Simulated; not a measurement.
Take double-hcp La (space group P6_3/mmc, No. 194; a = 3.784 Å, c = 12.068 Å; relaxed with 0.1 eV smearing) as the base. Axes: x lies along a and z along c of the hexagonal cell.

All numbers come from r2SCAN/PAW, no spin-orbit coupling.

Now apply this change: the cell is stretched by 0.31 % along x with no lateral relaxation; the atoms relax in the strained cell.

### Question
What happens to the stress?

### Answer
The stress (xx, yy, zz, yz, xz, xy; compression positive) amounts to (-0.14, -0.04, -0.03, 0.00, 0.00, 0.00) GPa.

### Question
What does the calculation give for the energy relative to the base after the change?

### Answer
The energy is nearly the same.

Whether these cells are dynamically stable was not tested.
